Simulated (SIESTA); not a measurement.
A relaxation of cell and atoms of HgTe (F-43m, 2 atoms in the cell) with SIESTA.

Method of the run: SIESTA 5.4.2 with LDA PW92, numerical atomic orbitals DZP, PseudoDojo LDA standard norm-conserving potentials (rewritten from UPF to PSML).

```
CELL_PARAMETERS angstrom
      0.00000     3.25149     3.25149
      3.25149     0.00000     3.25149
      3.25149     3.25149     0.00000
ATOMIC_POSITIONS crystal
  Hg 0.00000 0.00000 0.00000
  Te 0.25000 0.25000 0.25000
```

Reference input (self-consistent single point, DFT, LDA PW92, numerical atomic orbitals DZP, PseudoDojo LDA standard norm-conserving potentials (rewritten from UPF to PSML)): XC.functional = LDA; XC.authors = PW92; potentials = PseudoDojo LDA standard; PAO.BasisSize = DZP; PAO.EnergyShift = 0.01 Ry; MeshCutoff = 350 Ry; kgrid.MonkhorstPack = 6 6 6; OccupationFunction = MP; OccupationMPOrder = 0; ElectronicTemperature = 1578.21 K; MaxSCFIterations = 150; SCF.Mixer.Method = Broyden. This run's input differs from it in these lines:

```diff
@@ -42,2 +42,7 @@
 Diag.ParallelOverK           true
+MD.TypeOfRun                 FIRE
+MD.Steps                     40
+MD.MaxForceTol               0.02 eV/Ang
+MD.VariableCell              true
+MD.MaxStressTol              0.05 GPa
 WriteForces                  true
```

Log, with long lists cut:

```
        iscf     Eharris(eV)        E_KS(eV)     FreeEng(eV)     dDmax    Ef(eV) dHmax(eV)
   scf:    1    -7293.318732    -7343.975978    -7343.981360  0.912378  0.382437 41.402820
   scf:    2    -7395.056198    -7377.486007    -7377.486095  0.670715 -1.888058  8.067540
   scf:    3    -7378.894991    -7378.335993    -7378.336406  0.193995 -2.269169  2.427743
   scf:    4    -7378.196559    -7378.340227    -7378.341100  0.145411 -2.715017  2.114777
   scf:    5    -7378.453545    -7378.408833    -7378.409461  0.073528 -2.633814  0.479498
   [... 5 lines left out ...]
   scf:   11    -7378.413334    -7378.413333    -7378.413993  0.000075 -2.616105  0.000472
   scf:   12    -7378.413334    -7378.413334    -7378.413993  0.000013 -2.616145  0.000350
   scf:   13    -7378.413334    -7378.413334    -7378.413993  0.000014 -2.616173  0.000268
   scf:   14    -7378.413334    -7378.413334    -7378.413993  0.000007 -2.616193  0.000198
SCF Convergence by DM+H criterion
max |DM_out - DM_in|         :     0.0000072107
max |H_out - H_in|      (eV) :     0.0001983627
SCF cycle converged after 14 iterations

Using DM_out to compute the final energy and forces

siesta: E_KS(eV) =            -7378.4133

siesta: E_KS - E_eggbox =     -7378.4133

siesta: Atomic forces (eV/Ang):
     1    0.000000    0.000000    0.000000
     2    0.000000    0.000000    0.000000
   Tot    0.000000    0.000000    0.000000
   Max    0.000000
   Res    0.000000    sqrt( Sum f_i^2 / 3N )
   Max    0.000000    constrained

Stress tensor Voigt[x,y,z,yz,xz,xy] (kbar):       48.17       48.17       48.17        0.00        0.00        0.00
(Free)E + p*V (eV/cell)    -7380.4810
Target enthalpy (eV/cell)    -7378.4140

siesta: Stress tensor (static) (eV/Ang**3):
   [... lines left out ...]
siesta: Pressure (static):        -48.16902640  kBar
siesta: Pressure (total):        -48.16902640  kBar
No target stress found, assuming hydrostatic MD.TargetPressure.
Target stress (kBar)
outcell: Cell volume (Ang**3)        :     63.3691
        iscf     Eharris(eV)        E_KS(eV)     FreeEng(eV)     dDmax    Ef(eV) dHmax(eV)
siesta: Pressure (static):          0.48913179  kBar
siesta: Pressure (total):          0.48913179  kBar
outcell: Cell volume (Ang**3)        :     63.3691
siesta: FreeEng =     -7378.501389
   [... lines left out ...]
               5dxz    5dx2-y2
   2 16.734   1.849   0.001   1.565   1.565   1.565  -0.064  -0.064  -0.064
              2.001   2.001   2.000   2.001   2.000   0.065   0.065   0.092

              0.065   0.092

mulliken: Qtot =       36.000

Mulliken Atomic Populations:
Atom #   charge [q] valence [e]  Species
     1     0.733600   19.266400  Hg
     2    -0.733600   16.733600  Te
 Total     0.000000
```

The run converged. 

Summary of the result:
Free energy E − TS: -7378.5014 eV
Top of the valence band (on the code's own zero): -2.39 eV
Gap on the k-point mesh: 0.40 eV
Pressure: 0.05 GPa
Final cell: a = b = c = 4.4750 Å, α = β = γ = 60.00°
Final volume per atom: 31.68 Å³
Relaxation steps: 13

The starting cell comes from a database of computed structures (which also holds hypothetical and non-ambient phases and stackings), without a prior relaxation at this level. Its lattice was rescaled by a random factor within 2.5 % of one. Spin-orbit coupling is off. Values carry the incompleteness of an atom-centred basis. Real HgTe is a semimetal with inverted bands and no gap, so the gap printed here belongs to this setup and not to the material.

Cost on one core of a shared machine: roughly 40 s.
